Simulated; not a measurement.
## Response to strain in PbTiO3

Base system: PbTiO3 in the cubic perovskite structure (space group Pm-3m, No. 221; a = 3.9665 Å). Axes: x, y, z lie along the cube axes.

Strains are applied to the cell and any free atomic positions relax; under biaxial strain the out-of-plane vector relaxes too.

Calculations: Kohn–Sham DFT with the PBE functional, run with PAW and 420 eV plane waves, scalar-relativistic without spin-orbit coupling, earlier PAW set.

Notes on the quantities. energy relative to the base: free energy F; pressure: mean of the normal stresses, compression positive.

```json
[
 {"change": "base", "space group": "Pm-3m (No. 221)", "gap character": "indirect, X → Γ", "band gap": "1.66 eV", "energy relative to the base": "0 meV/atom", "pressure": "0.00 GPa"},
 {"change": "biaxial strain +3.87 %, plane normal [110], relaxed out of plane", "space group": "Cmmm (No. 65)", "gap character": "indirect, S → Z", "band gap": "1.50 eV", "energy relative to the base": "+35 meV/atom", "pressure": "-7.24 GPa"},
 {"change": "isotropic strain −1.05 %", "space group": "Pm-3m (No. 221)", "gap character": "–", "band gap": "1.63 eV", "energy relative to the base": "+6.9 meV/atom", "pressure": "5.89 GPa"},
 {"change": "isotropic strain −0.68 %", "space group": "Pm-3m (No. 221)", "gap character": "indirect, X → Γ", "band gap": "1.64 eV", "energy relative to the base": "+2.9 meV/atom", "pressure": "3.71 GPa"},
 {"change": "isotropic strain +0.43 %", "space group": "Pm-3m (No. 221)", "gap character": "indirect, X → Γ", "band gap": "1.68 eV", "energy relative to the base": "+1.1 meV/atom", "pressure": "-2.17 GPa"},
 {"change": "isotropic strain +1.20 %", "space group": "Pm-3m (No. 221)", "gap character": "indirect, X → Γ", "band gap": "1.69 eV", "energy relative to the base": "+8.4 meV/atom", "pressure": "-5.72 GPa"},
 {"change": "uniaxial strain ε_yy = −0.35 %", "space group": "P4/mmm (No. 123)", "gap character": "indirect, Z → Γ", "band gap": "1.64 eV", "energy relative to the base": "+0.1 meV/atom", "pressure": "0.61 GPa"},
 {"change": "uniaxial strain ε_zz = −1.19 %", "space group": "P4/mmm (No. 123)", "gap character": "indirect, Z → Γ", "band gap": "1.60 eV", "energy relative to the base": "+1.6 meV/atom", "pressure": "2.17 GPa"}
]
```

With Pb present, leaving out spin-orbit coupling can change the band edges. Whether these cells are dynamically stable was not tested. The final runs are not spin-polarised. Many cubic perovskites are stable only at high temperature; tilts and polar distortions were not tested. This is not the structure that PbTiO3 has at room temperature and ambient pressure. Labels are those of the standard path for the cell's own space group.
